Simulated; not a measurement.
Effect of ↑↓ start, q = (1/2, 1/2, 1/2), 2 atoms on V

Start from V in the bcc (W type) structure (space group Im-3m, No. 229; a = 2.997 Å).

The change: the moments start antiparallel in the pattern ↑↓ in a 2-atom cell (cell doubled with q = (1/2, 1/2, 1/2) in the reciprocal basis of the base), and the cell is relaxed again.

Calculations: PBE/PAW, no spin-orbit coupling, earlier PAW set. Settings: 22×22×22 k-points, 0.05 eV Fermi–Dirac smearing.

The volume per atom remains 13.46 Å³ and the lattice parameter a stays 2.997 Å. The space group (of the atoms, moments ignored) is still Im-3m (No. 229) and the shortest interatomic distance is still 2.596 Å. The energy per atom is the same, since both runs end in the same non-magnetic state, and the band gap is still zero.

No phonon test of stability was made. Seeded moments were not kept for ↑↓ start, q = (1/2, 1/2, 1/2), 2 atoms and the base. The final runs are not spin-polarised.
